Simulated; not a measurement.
# L1₀ (CuAu-type) FePd

All values below come from PBE-D3(BJ) (PAW).

Run with plane-wave cutoff 520 eV, 20×20×16 k mesh (along the axes of the cell as run), Fermi–Dirac smearing 0.05 eV, spin-polarised with parallel moments, scalar-relativistic PAW data made under PBE.

Cell (relaxed at this level):

```
CELL_PARAMETERS angstrom
      2.68014     0.00000     0.00000
      0.00000     2.68014     0.00000
      0.00000     0.00000     3.72952
ATOMIC_POSITIONS crystal
  Fe 0.00000 0.00000 0.00000
  Pd 0.50000 0.50000 0.50000
```
Starting moments (μB, in the order of the record's atoms Fe Pd): 3.0 0.0.

```json
{
 "bulk modulus B0": "185 GPa",
 "band_gap": "none",
 "magnetic moment (largest site, within a sphere)": "2.95 μB",
 "pressure derivative B′ of the bulk modulus": "5.3"
}
```

Note: the bulk modulus comes from volumes at which shape and atoms were relaxed.

Moments are spin moments.

Spin–orbit coupling is not included.

Computed values are for the static lattice.
